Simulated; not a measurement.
The reference is BeTe in the zinc blende structure (space group F-43m, No. 216).

```
CELL_PARAMETERS angstrom
      0.00000     2.83183     2.83183
      2.83183     0.00000     2.83183
      2.83183     2.83183     0.00000
ATOMIC_POSITIONS crystal
  Te 0.75000 0.75000 0.75000
  Be 0.00000 0.00000 0.00000
```

Cartesian axes are those of the cell as printed.

The values are results of PBE, PAW, 420 eV (no spin-orbit coupling), not measurements.

For the base:

The valence-band top at Γ is 0.00, 0.00, 0.00 eV.

One thing is altered: tensile biaxial strain of 2.12 % in the plane normal to [111], as in epitaxy on a mismatched substrate; the out-of-plane cell vector and the atoms relax.

Q: What happens to the energy relative to the base?

A: The energy increases by 8.3 meV/atom.

Q: How does this affect the valence-band top at Γ?

A: The valence-band top at Γ (three highest levels, from the VBM) changes from 0.00, 0.00, 0.00 eV to 0.00, -0.18, -0.18 eV.

Q: How does this affect the hole mass?

A: The hole mass amounts to 0.13 mₑ out of plane, 0.73 mₑ in plane (at Γ).

With Te present, leaving out spin-orbit coupling can change the band edges. The levels and masses belong to the bands next to the band gap. Effective masses come from finite differences of ±0.01 Å⁻¹. Stability against distortions was not tested.
